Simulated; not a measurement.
Take ZrB2 (space group P6/mmm, No. 191; a = 3.171 Å, c = 3.542 Å; relaxed with 0.1 eV smearing) as the base. Axes: x lies along a and z along c of the hexagonal cell.

All numbers come from an electronic-structure code, PBE, PAW, cutoff 420 eV, without spin-orbit coupling.

Perturbation: uniaxial strain ε_xx = −1.00 %, all other strain components held at zero, atoms relaxed at fixed cell.

Q: Predict the stress tensor and what it implies for the stiffness.

A: Stress of the strained cell less that of the base (GPa, compression positive):
```
    5.8     0.0     0.0
    0.0     0.6     0.0
    0.0     0.0     1.2
```

Then −Δσ_ii/ε with ε = -0.0100 gives relaxed-ion elastic constants: C11 ≈ 581 GPa, C12 ≈ 57 GPa and C13 ≈ 125 GPa.

Whether these cells are dynamically stable was not tested. All final runs are without spin polarisation.
